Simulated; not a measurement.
**Phonons of cubic perovskite SrSnO₃ at temperature**

Method: the stochastic self-consistent harmonic approximation in a 2×2×2 supercell, PBEsol. The cell was generated from a structure type, relaxed within its symmetry, and need not be the phase found at ambient conditions. The cell is fixed at its relaxed static size. Melting and transitions to other phases are not modelled. Frequencies in cm⁻¹ at q = (0.50, 0.50, 0.50) (fractions of the primitive reciprocal vectors), each column in ascending order, rows equal in every column written once; i marks an imaginary mode. The auxiliary (Gaussian) frequencies are positive by construction; the free-energy Hessian decides stability.

| harmonic | Gaussian 300 K | Hessian 300 K | Gaussian 1000 K | Hessian 1000 K |
|---|---|---|---|---|
| 183i | 30 | 42i | 65 | 40i |
| 80 | 123 | 120 | 134 | 126 |
| 285 | 275 | 269 | 274 | 263 |
| 327 | 347 | 344 | 353 | 346 |
| 556 | 525 | 517 | 533 | 507 |
| 812 | 768 | 762 | 771 | 753 |

```json
{
 "pressure at 300 K in this cell": "1.03 ± 0.03 GPa",
 "pressure at 1000 K in this cell": "3.91 ± 0.07 GPa",
 "pressure near 300 K by path-integral sampling of the fitted surface": "-0.08 GPa",
 "pressure near 1000 K by path-integral sampling of the fitted surface": "3.18 GPa",
 "static_pressure": "0.00 GPa"
}
```

Over all wave vectors of the supercell the softest harmonic mode is 183i cm⁻¹ at q = (0.50, 0.50, 0.50); the softest of the Hessian is 53i cm⁻¹ at q = (0.00, 0.50, 0.50) at 300 K (error 9; the run's verdict: unstable), 40i cm⁻¹ at q = (0.50, 0.50, 0.50) at 1000 K (error 3; the run's verdict: unstable).
